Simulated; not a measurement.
This concerns the energy of the reaction as written. Reaction: cell B + 1/2 O2 (gas) → cell A. Negative: the products are lower in energy.

Cell A: a periodic cell of Al2O3 (corundum, R-3c) with one oxygen interstitial (the extra O shares a lattice site with another O as an O–O pair), composition Al48O73, 80.1 Å² in cross-section and 13.2 Å long, its in-plane vectors held at the host's; spin state with PBE: run without spin, k-point mesh 3×3×2.
```xyz
121
Lattice="9.6175 0.0000 -0.0078 -4.8087 8.3290 0.0000 -0.0107 -0.0062 13.1648" Properties=species:S:1:pos:R:3 pbc="T T T"
Al    -4.7870     8.3888     1.8750
Al     2.4162     1.3922     2.4335
Al     0.0006     2.7941     0.2267
Al    -0.0083     2.7687     4.1357
Al     2.3973     1.3800     6.3261
Al    -0.0092     2.7792     6.8326
Al     4.7408     8.3369     4.6996
Al     9.6044    -0.0004     8.5267
Al    -0.0093     2.7749    10.7162
Al    -0.0091     0.0019    11.2128
Al     2.3935     1.3864     9.0143
Al     2.4018     1.3890    12.8889
O     -1.3993     8.3771     3.3027
O      3.8906     1.3974     1.0899
O     -1.6694     2.8854     3.2912
O      1.6590     2.6704     1.0868
O      0.7252     1.2649     3.2867
O      1.6889     0.1775     0.9958
O      0.9206     1.3801     7.6700
O      1.4634     2.7645     5.4802
O      3.1286     0.1078     7.6687
O     -0.7346     4.0431     5.4935
O      3.1282     2.6596     7.6731
O     -0.7573     1.5090     5.5039
O     -1.4852     2.7769    12.0621
O      1.4627    -0.0007     9.8658
O      0.7247     1.5114    12.0454
O      8.8714     1.2738     9.8658
O      0.7258     4.0549    12.0618
O      1.6579     2.8873     9.8654
Al    -2.4093     4.1579     1.9379
Al    -0.0060     5.5508     2.4379
Al    -2.4080     6.9359     0.2293
Al    -2.2908     6.9618     4.1677
Al    -0.0025     5.5460     6.3396
Al    -2.4119     6.9233     6.8441
Al     7.2160     4.1624     4.6367
Al     7.2041     4.1631     8.5249
Al    -2.4085     6.9430    10.7143
Al    -2.4147     4.1624    11.2145
Al    -0.0067     5.5491     9.0260
Al    -0.0120     5.5567    12.9143
O      0.9023     4.1440     3.2815
O      1.4594     5.5564     1.0870
O      5.1246     6.6799     3.7777
O     -0.7504     6.8359     1.1006
O     -1.6523     5.4243     3.3128
O     -0.7407     4.2836     1.0897
O     -1.4675     5.5516     7.6938
O     -0.9101     6.9580     5.4898
O      0.7312     4.2737     7.6830
O     -3.1491     8.2023     5.4556
O      0.7282     6.8261     7.6837
O     -3.0889     5.6373     5.5541
O     -3.8880     6.9400    12.0599
O     -0.9411     4.1619     9.8733
O     -1.6730     5.6667    12.0547
O      6.4668     5.4386     9.8658
O     -1.6692     8.2122    12.0411
O     -0.7423     7.0529     9.8647
Al     4.8198     0.0093     1.9452
Al     7.2185     1.3884     2.4390
Al     4.8104     2.7721     0.2350
Al     4.8080     2.7775     4.1367
Al     7.1921     1.3935     6.3479
Al     4.7953     2.7795     6.8251
Al     4.8379     0.0301     4.6315
Al     4.7974    -0.0006     8.5262
Al     4.7992     2.7711    10.7134
Al     4.8029    -0.0054    11.2074
Al     7.2030     1.3862     9.0232
Al     7.1992     1.3883    12.9068
O      3.3454     8.3303     3.2879
O      8.6840     1.4073     1.0707
O      3.1343     2.8826     3.2899
O      6.4780     2.6547     1.0811
O      5.5722     1.2875     3.2931
O      6.4863     0.1118     1.0944
O      5.7270     1.3897     7.6777
O      6.2728     2.7801     5.4850
O      7.9303     0.1189     7.6940
O      4.0673     4.0648     5.4740
O      7.9393     2.6654     7.6773
O      4.0705     1.5113     5.4876
O      3.3258     2.7732    12.0557
O      6.2721    -0.0014     9.8740
O      5.5348     1.4944    12.0564
O      4.0627     1.2736     9.8601
O      5.5274     4.0374    12.0456
O      6.4677     2.8867     9.8662
Al     2.3584     4.1513     1.9431
Al     4.7284     5.4617     2.4069
Al     2.4096     6.9397     0.2485
Al     2.3897     6.9295     4.1411
Al     4.8095     5.5503     6.3453
Al     2.3889     6.9343     6.8505
Al     2.3855     4.1565     4.6294
Al     2.3960     4.1576     8.5321
Al     2.3953     6.9402    10.7252
Al     2.3946     4.1648    11.2133
Al     4.7929     5.5481     9.0252
Al     4.8117     5.5412    12.8954
O      5.7407     4.1400     3.2618
O      6.2746     5.4906     1.0205
O      0.7399     7.0528     3.2847
O      4.0833     6.8253     1.1190
O      3.0570     5.3973     3.2719
O      4.0414     4.2641     1.0848
O      3.3241     5.5425     7.6983
O      3.8052     6.9521     5.5787
O      5.5305     4.2730     7.6848
O      1.6613     8.2244     5.4878
O      5.5353     6.8279     7.6796
O      1.6479     5.6552     5.4847
O      0.9254     6.9405    12.0664
O      3.8647     4.1600     9.8748
O      3.1350     5.6642    12.0707
O      1.6584     5.4381     9.8793
O      3.1373     8.2126    12.0694
O      4.0621     7.0527     9.8737
O     -3.5438     7.2278     2.7968
```

Cell B: a cell of composition Al48O72, 3.87 g/cm³, the perfect host Al2O3 (corundum, R-3c) at its own PBE lattice; spin state with PBE: run without spin, k-point mesh 3×3×2.
```
CELL_PARAMETERS angstrom
      9.61749     0.00000     0.00000
     -4.80874     8.32899     0.00000
      0.00000     0.00000    13.12345
ATOMIC_POSITIONS crystal
  Al 0.00000 0.00000 0.14790
  Al 0.33333 0.16667 0.18543
  Al 0.16667 0.33333 0.01877
  Al 0.16667 0.33333 0.31457
  Al 0.33333 0.16667 0.48123
  Al 0.16667 0.33333 0.51877
  Al 0.00000 0.00000 0.35210
  Al 0.00000 0.00000 0.64790
  Al 0.16667 0.33333 0.81457
  Al 0.00000 0.00000 0.85210
  Al 0.33333 0.16667 0.68543
  Al 0.33333 0.16667 0.98123
  O  0.34693 0.00000 0.25000
  O  0.48640 0.16667 0.08333
  O  0.00000 0.34693 0.25000
  O  0.33333 0.31974 0.08333
  O  0.15307 0.15307 0.25000
  O  0.18026 0.01360 0.08333
  O  0.18026 0.16667 0.58333
  O  0.31974 0.33333 0.41667
  O  0.33333 0.01360 0.58333
  O  0.16667 0.48640 0.41667
  O  0.48640 0.31974 0.58333
  O  0.01360 0.18026 0.41667
  O  0.01360 0.33333 0.91667
  O  0.15307 0.00000 0.75000
  O  0.16667 0.18026 0.91667
  O  0.00000 0.15307 0.75000
  O  0.31974 0.48640 0.91667
  O  0.34693 0.34693 0.75000
  Al 0.00000 0.50000 0.14790
  Al 0.33333 0.66667 0.18543
  Al 0.16667 0.83333 0.01877
  Al 0.16667 0.83333 0.31457
  Al 0.33333 0.66667 0.48123
  Al 0.16667 0.83333 0.51877
  Al 0.00000 0.50000 0.35210
  Al 0.00000 0.50000 0.64790
  Al 0.16667 0.83333 0.81457
  Al 0.00000 0.50000 0.85210
  Al 0.33333 0.66667 0.68543
  Al 0.33333 0.66667 0.98123
  O  0.34693 0.50000 0.25000
  O  0.48640 0.66667 0.08333
  O  0.00000 0.84693 0.25000
  O  0.33333 0.81974 0.08333
  O  0.15307 0.65307 0.25000
  O  0.18026 0.51360 0.08333
  O  0.18026 0.66667 0.58333
  O  0.31974 0.83333 0.41667
  O  0.33333 0.51360 0.58333
  O  0.16667 0.98640 0.41667
  O  0.48640 0.81974 0.58333
  O  0.01360 0.68026 0.41667
  O  0.01360 0.83333 0.91667
  O  0.15307 0.50000 0.75000
  O  0.16667 0.68026 0.91667
  O  0.00000 0.65307 0.75000
  O  0.31974 0.98640 0.91667
  O  0.34693 0.84693 0.75000
  Al 0.50000 0.00000 0.14790
  Al 0.83333 0.16667 0.18543
  Al 0.66667 0.33333 0.01877
  Al 0.66667 0.33333 0.31457
  Al 0.83333 0.16667 0.48123
  Al 0.66667 0.33333 0.51877
  Al 0.50000 0.00000 0.35210
  Al 0.50000 0.00000 0.64790
  Al 0.66667 0.33333 0.81457
  Al 0.50000 0.00000 0.85210
  Al 0.83333 0.16667 0.68543
  Al 0.83333 0.16667 0.98123
  O  0.84693 0.00000 0.25000
  O  0.98640 0.16667 0.08333
  O  0.50000 0.34693 0.25000
  O  0.83333 0.31974 0.08333
  O  0.65307 0.15307 0.25000
  O  0.68026 0.01360 0.08333
  O  0.68026 0.16667 0.58333
  O  0.81974 0.33333 0.41667
  O  0.83333 0.01360 0.58333
  O  0.66667 0.48640 0.41667
  O  0.98640 0.31974 0.58333
  O  0.51360 0.18026 0.41667
  O  0.51360 0.33333 0.91667
  O  0.65307 0.00000 0.75000
  O  0.66667 0.18026 0.91667
  O  0.50000 0.15307 0.75000
  O  0.81974 0.48640 0.91667
  O  0.84693 0.34693 0.75000
  Al 0.50000 0.50000 0.14790
  Al 0.83333 0.66667 0.18543
  Al 0.66667 0.83333 0.01877
  Al 0.66667 0.83333 0.31457
  Al 0.83333 0.66667 0.48123
  Al 0.66667 0.83333 0.51877
  Al 0.50000 0.50000 0.35210
  Al 0.50000 0.50000 0.64790
  Al 0.66667 0.83333 0.81457
  Al 0.50000 0.50000 0.85210
  Al 0.83333 0.66667 0.68543
  Al 0.83333 0.66667 0.98123
  O  0.84693 0.50000 0.25000
  O  0.98640 0.66667 0.08333
  O  0.50000 0.84693 0.25000
  O  0.83333 0.81974 0.08333
  O  0.65307 0.65307 0.25000
  O  0.68026 0.51360 0.08333
  O  0.68026 0.66667 0.58333
  O  0.81974 0.83333 0.41667
  O  0.83333 0.51360 0.58333
  O  0.66667 0.98640 0.41667
  O  0.98640 0.81974 0.58333
  O  0.51360 0.68026 0.41667
  O  0.51360 0.83333 0.91667
  O  0.65307 0.50000 0.75000
  O  0.66667 0.68026 0.91667
  O  0.50000 0.65307 0.75000
  O  0.81974 0.98640 0.91667
  O  0.84693 0.84693 0.75000
```

Reference: an isolated O2 molecule (triplet) in a box of 11 × 11 × 13 Å.

Computed with an electronic-structure code (plane waves, PAW), the program's default PAW set, cutoff 420 eV, 500 eV for r2SCAN. The structures are at rest with PBE, within the held lattices; other levels are single points on them. HSE06 runs on coarser k-point meshes, mended by the PBE difference between the two meshes. Neutral cells; Fermi-Dirac smearing of at most 0.05 eV in the solids, energies taken to zero width. The lattices are those relaxed with PBE or held as stated, so at other levels the solids can be strained, which adds to the spread. Larger cells are relaxed from a start prepared with the learned potential CHGNet, on a coarser mesh till forces fall under 0.03 eV/Å, which some starts already meet. A dispersion term (D3(BJ), or D4 for r2SCAN) was computed beside these levels and is taken off wherever the name lacks it. Nuclei at rest; no vibrational terms. Cells are local rest points, mostly with their start's symmetry. No correction for cell size. Cell A has symmetry C2 within 0.02 Å and got no random move, so less symmetric positions, which may lie lower, weren't tried. Cell B has symmetry R-3c within 0.02 Å and got no random move, so less symmetric positions, which may lie lower, weren't tried.

Task: Give the value at the level HSE06.

Result: 3.84 eV, for cell B + 1/2 O2 (gas) → cell A.

Task: How does the value move with the functional?

Result: 
```json
[
 {"Method": "PBE", "value (eV)": "3.73", "less HSE06": "-0.11"},
 {"Method": "r2SCAN", "value (eV)": "3.72", "less HSE06": "-0.12"}
]
```

The levels shown span 0.12 eV, from r2SCAN (3.72) to HSE06 (3.84).

The program is a quantum-chemistry and plane-wave code.
